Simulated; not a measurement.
Tunnelling through a barrier is set by its complex band structure: the current falls as exp(−2κd) with the smallest κ.

Data:

```
CELL_PARAMETERS angstrom
      5.80746     0.00000     0.00000
      0.00000     6.35539     0.00000
      0.00000     3.17769     1.83464
ATOMIC_POSITIONS crystal
  Sn 0.00000 0.00000 0.00000
  S  0.74544 0.66667 0.00000
  S  0.25456 0.33333 0.00000
```

The cell was relaxed by PBE-D3(BJ).

Transport runs along the normal of the first two printed cell vectors, the (110) plane of the conventional cell.

No gap correction and no spin-orbit coupling; mid-gap is the computed energy nearest the middle.

Task: Estimate the band gap and the smallest decay constant κ at mid-gap that the program with r2SCAN returns for this system.

Result: Gap 1.53 eV on a 6×16×16 mesh; κ = 0.181 1/Å, at the zone centre.
